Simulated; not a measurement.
Take Bi2SiO5 (space group Cmc2_1, No. 36; a = 15.169 Å, b = 5.481 Å, c = 5.327 Å; a cell from a computed database, its experimental status unchecked) as the base. Axes: x, y, z lie along a, b, c of the conventional cell.

All numbers come from PBEsol, PAW, 420 eV (no spin-orbit coupling).

Before the change:

| Quantity | Result |
|---|---|
| Band gap | 2.70 eV |

One thing is altered: the cell is stretched by 3.60 % along y with no lateral relaxation, atoms relaxed at fixed cell.

Q: Predict the new largest internal atomic displacement, band gap and stress.

A: The largest internal atomic displacement comes out as 0.103 Å; the band gap falls by 0.115 eV (2.70 eV → 2.59 eV); the stress (xx, yy, zz, yz, xz, xy; compression positive) amounts to (-1.82, -4.67, -0.67, 0.00, 0.00, 0.00) GPa.

With Bi present, leaving out spin-orbit coupling can change the band edges. The cells carry an imposed strain or load. Stability against distortions was not tested.
